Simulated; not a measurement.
**Au, response to strain**

The reference is Au in the fcc (Cu type) structure (space group Fm-3m, No. 225; a = 4.158 Å; relaxed with 0.1 eV smearing). Axes: x, y, z lie along the cube axes.

Strains are applied to the cell and any free atomic positions relax; under biaxial strain the out-of-plane vector relaxes too.

All numbers come from PBE, no spin-orbit coupling, earlier PAW set.

Notes on the quantities. energy relative to the base: free energy F; pressure: mean of the normal stresses, compression positive.

| variant | energy relative to the base | volume per atom | pressure | space group |
|---|---|---|---|---|
| base | 0 meV/atom | 17.97 Å³ | 0.0 GPa | Fm-3m (No. 225) |
| biaxial strain −2.16 %, plane normal [111], relaxed out of plane | … | … | … | R-3m (No. 166) |
| biaxial strain −0.66 %, plane normal [111], relaxed out of plane | +0.5 meV/atom | 17.91 Å³ | 0.5 GPa | R-3m (No. 166) |
| uniaxial strain ε_xx = −2.17 % | +4.2 meV/atom | 17.58 Å³ | 3.3 GPa | I4/mmm (No. 139) |
| uniaxial strain ε_xx = +1.25 % | +1.3 meV/atom | 18.20 Å³ | -1.7 GPa | I4/mmm (No. 139) |

Question: What belongs in the blanks?

Answer: 
- biaxial strain −2.16 %, plane normal [111], relaxed out of plane, energy relative to the base: +7.1 meV/atom
- biaxial strain −2.16 %, plane normal [111], relaxed out of plane, volume per atom: 17.75 Å³
- biaxial strain −2.16 %, plane normal [111], relaxed out of plane, pressure: 2.3 GPa

No phonon test of stability was made.
